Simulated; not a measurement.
Base system: Ge2Sb2Te5 (space group P-3m1, No. 164; a = 4.267 Å, c = 17.621 Å).

Computed with r2SCAN (PAW, spin-orbit coupling left out), earlier PAW set.

One change was made to it. Results:

```csv
quantity,base,after
band gap,0.52 eV,zero
lattice parameter a,4.267 Å,3.676 Å
```

Problem. Name the change that was made.
A. pressure 0.9 GPa
B. pressure 2.1 GPa
C. pressure 15 GPa
D. pressure 9 GPa
E. pressure 30 GPa

Solution. E, pressure 30 GPa. For comparison, the lattice parameter a in the other runs: pressure 0.9 GPa gives 4.244 Å; pressure 9 GPa gives 4.077 Å; pressure 2.1 GPa gives 4.215 Å; pressure 15 GPa gives 3.968 Å.

A case with no gap was solved on a k-mesh chosen for an insulator, which is coarse for it. With Sb and Te present, leaving out spin-orbit coupling can change the band edges. Load acts through the strain it causes; cell and atoms are relaxed under it. No phonon test of stability was made. No other phases were tried under pressure. The final runs are not spin-polarised. The zero or small gap of Ge2Sb2Te5 under pressure 9 GPa, Ge2Sb2Te5 under pressure 2.1 GPa and Ge2Sb2Te5 under pressure 15 GPa can change with the level of theory.
